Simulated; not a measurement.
AlSb (F-43m), PBE with spin-orbit coupling, rigid bands: Condition of this run: functional PBE, cell relaxed with it. band gap 1.03 eV, N_c = 2.87e19 cm⁻³ and N_v = 1.25e19 cm⁻³ at 300 K, conductivity masses of 0.235 mₑ (electrons) and 0.408 mₑ (holes). Take k_BT = 0.02585 eV.

### Question
What built-in voltage has an abrupt junction with N_A = 1e17 and N_D = 1e18 cm⁻³, all dopants ionised?

### Answer
V_bi = E_g/e − (k_BT/e) ln(N_c N_v/(N_A N_D)) = 1.03 − 0.02585 × 8.19 = 0.82 V. It follows the computed gap one for one.

### Question
Find the intrinsic carrier density and the intrinsic Fermi level.

### Answer
n_i = √(N_c N_v) exp(−E_g/2k_BT) = 1.89e19 × exp(−19.92) = 4.2e10 cm⁻³. The level lies (k_BT/2) ln(N_v/N_c) = -11 meV from mid-gap (positive towards the conduction band). Each 0.1 eV added to the gap lowers n_i by a factor of 6.9.

### Question
What thermal injection velocity √(2k_BT/πm) limits a ballistic channel?

### Answer
1.11e7 cm/s for electrons and 8.42e6 cm/s for holes, a ratio of √(m_h/m_e) = 1.32, for dilute carriers.

Rigid, parabolic bands with the computed gap; masses take one relaxation time for all states.
